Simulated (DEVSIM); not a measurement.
System: TiN/SiON/p-Ge capacitor, at 400 K.

Layer 1 from the left is SiON, thickness (nm) 6.50. Layer 2 from the left is Ge, thickness (nm) 660, Na (cm⁻³) 8.1e17.

Metal gate on the left, work function 4.7 eV. Fixed charge at the semiconductor interface -5.8e11 cm⁻² (in units of +e); interface traps 1e10 cm⁻² eV⁻¹, uniform in energy, neutral level at 0.5 of the gap above the valence band.

The device is made up for the run: typed textbook-type constants, with dimensions and the other settings drawn at random. Values at 300 K; Nc and Nv go as T^1.5, mobilities as T to minus their exponent, the gap by Varshni's rule with the affinity fixed.

SiON: gap (eV) 7, affinity (eV) 1.4, permittivity 5.5. Ge: gap (eV) 0.664, affinity (eV) 4, permittivity 16, Nc (cm⁻³) 1.04e19, Nv (cm⁻³) 6e18, Varshni α (eV/K) 0.000477, Varshni β (K) 235.

DEVSIM, 1D Poisson equation in equilibrium, Boltzmann statistics, complete ionisation; no quantum confinement or tunnelling. Metal contacts follow the ideal Schottky-Mott rule: no Fermi-level pinning, no interface dipoles.

Question: What does the simulation give for the flat-band voltage, the threshold voltage (band bending 2φF), the minimum of the low-frequency capacitance?

Answer: flat-band voltage 0.28 V; threshold voltage (band bending 2φF) 1.26 V; minimum of the low-frequency capacitance 0.328 μF/cm².
